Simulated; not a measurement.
Base system: ZrSe$_{2}$ in the CdI2 type structure (space group P-3m1, No. 164; a = 3.660 Å, c = 5.841 Å; layered, stacked along the Cartesian z axis; relaxed with 0.1 eV smearing). Axes: x lies along a and z along c of the hexagonal cell.

Calculations: PBEsol-D3(BJ) (PAW; 420 eV plane waves; scalar-relativistic without spin-orbit coupling).

Base values:

| Quantity | Value |
|---|---|
| Pressure | 0.0 GPa |

The change: biaxial strain +0.59 %, plane normal [001], relaxed out of plane (Cartesian); in-plane vectors clamped, the third vector and the atoms free.

Q: What happens to the out-of-plane strain?

A: The out-of-plane strain amounts to -0.24 %.

Q: What happens to the pressure?

A: The pressure (mean of the normal stresses, compression positive) goes from zero to -0.5 GPa.

No phonon test of stability was made. The final runs are not spin-polarised.
